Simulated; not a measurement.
How the band gap of SnZrO3 (model structure, from the cubic perovskite type, Pm-3m, No. 221, with Sn on the A site and Zr on the octahedral B site) moves with the method

No measured value is used here.

```json
[
 {"level (code)": "LDA", "value (eV)": "…"},
 {"level (code)": "PBEsol", "value (eV)": "…"},
 {"level (code)": "PBEsol+SOC", "value (eV)": "…"},
 {"level (code)": "r²SCAN", "value (eV)": "2.11"},
 {"level (code)": "r²SCAN+SOC", "value (eV)": "2.07 (direct)"},
 {"level (code)": "HSE06", "value (eV)": "2.66"},
 {"level (code)": "HSE06+SOC", "value (eV)": "2.62 (direct)"},
 {"level (code)": "PBE0", "value (eV)": "3.31"},
 {"level (code)": "r²SCAN0", "value (eV)": "3.59"}
]
```

Q: Fill in the missing entries.

A: 
- LDA, value (eV): 1.72
- PBEsol, value (eV): 1.69
- PBEsol+SOC, value (eV): 1.66 (direct)

Computed values are for a static lattice. Spin–orbit coupling is included only where a level's name says +SOC; with heavier elements it mostly lowers gaps and can invert bands.  Values are at the PBEsol cell. Cutoffs and k meshes differ between the levels. The program's density-functional and Hartree–Fock values are scalar-relativistic unless marked +SOC, with PAW data made under PBE.

A model structure was made by putting elements into a prototype or built by hand; it is no filed structure, need not be a known phase, and can be a saddle point held by its symmetry.
